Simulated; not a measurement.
N on the 1x1 (100) surface of rock-salt MgO (cut with top plane Mg + O), one in a 2x2 cell, energies for each (36.2 Å²). Energies are against ½ N2(g), without zero-point or thermal terms; each row is named by its start.

Level of theory: PBE (plane waves to 420 eV, PAW).

Model: 33-atom slab, 6.4 Å thick at the start under the adsorbate (thin: gaps and levels are the slab's own), 3x3x1 mesh, Fermi-Dirac 0.01 eV, dipole correction, 16 atoms held, the rest relaxed; each run with such symmetry as its start has (N on top O can't tilt, and a tilted N may lie lower); spin-polarised, no spin-orbit, no U, no dispersion correction.

A negative adsorption energy means that the adsorbate is more stable on the surface than in its reference. Heights count from the host atoms within 0.3 Å of the top one. Moments of ungapped slabs depend on the mesh.

```
starting site                                                  E_ads (eV)  height (Å)  nearest host atom (Å)                     bonded to  change of the vacuum step (eV)  lateral drift (Å)  moment (μB)
-------------------------------------------------------------  ----------  ----------  ---------------------  ----------------------------  ------------------------------  -----------------  -----------
top O                                                                4.52        1.24                 O 1.46                      4 Mg + O                             [?]                0.0          1.0
top Mg                                                               5.14        2.42                Mg 2.42                            Mg                            0.43                0.0          3.0
hollow Mg-Mg-O-O (the adsorbate is not bonded to the surface)        5.14        2.30                 O 2.75  none within bonding distance                            0.65                0.0          3.0
bridge Mg-O (span 2.1 Å)                                              [?]        2.36                Mg 2.44                            Mg                            0.50                0.4          3.0
```

Fill in the missing entries.


- top O, change of the vacuum step (eV): 1.30
- bridge Mg-O (span 2.1 Å), E_ads (eV): 5.13
